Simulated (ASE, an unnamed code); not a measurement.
One thermal frame of CoSi2 (fluorite type), cell Co32Si64, started from the crystal [in the CHGNet run: it stayed crystalline; mean temperature 1226 K (target 1200 K); density 4.73 g/cm³, volume +5 % from the start crystal's], 1200 K, computed in the unnamed code (plane waves, PAW) at several levels on the same positions and k-sampling (one point, (1/4, 1/4, 1/4)); no spin polarisation or spin-orbit coupling.

The frame comes from MD with CHGNet (ASE). The base level is PBE (cutoff 420 eV), whose static pressure on this k-sampling is 2.7 GPa. On the run's last frame a denser k-mesh moved the forces by 0.038 eV/Å rms, the static pressure by 0.03 GPa and the free energy by 3 meV/atom, which is about how far such values are converged. CHGNet's forces on these frames are only 0.67 times the DFT ones, so the atoms are displaced more than DFT's own dynamics would at this temperature. That check is the base level's. Differences between levels on one k-sampling err less than the absolute values. Cutoffs of the other levels: 500 eV for r2SCAN, the files' default (420 eV for most) otherwise. Volume per atom 13.47 Å³.

```
level   static pressure less the base's (GPa)  rms force change from the base (eV/Å)                           cost
------  -------------------------------------  -------------------------------------  -----------------------------
PBE                                         0                                      0                         (base)
r2SCAN                                      ?                                   0.07  around 6 core-minutes (rough)
```

### Question
Fill in the missing entries.

### Answer

- r2SCAN, static pressure less the base's (GPa): -4.2

The unnamed code is an electronic-structure program.
